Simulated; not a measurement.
# A computed series for BeS: response to strain

The reference is BeS in the zinc blende structure (space group F-43m, No. 216; a = 4.876 Å). Axes: x, y, z lie along the cube axes.

Strains are applied to the cell and any free atomic positions relax; under biaxial strain the out-of-plane vector relaxes too.

Computed with PBE, no SOC.

Candidates:
(a) biaxial strain −3.00 %, plane normal [001], relaxed out of plane
(b) biaxial strain −1.00 %, plane normal [001], relaxed out of plane
(c) biaxial strain +1.50 %, plane normal [001], relaxed out of plane
(d) biaxial strain −0.50 %, plane normal [001], relaxed out of plane

Order them by out-of-plane strain, lowest first.

(c) biaxial strain +1.50 %, plane normal [001], relaxed out of plane (-1.17 %), (d) biaxial strain −0.50 %, plane normal [001], relaxed out of plane (+0.38 %), (b) biaxial strain −1.00 %, plane normal [001], relaxed out of plane (+0.76 %), (a) biaxial strain −3.00 %, plane normal [001], relaxed out of plane (+2.26 %)

No phonon test of stability was made.
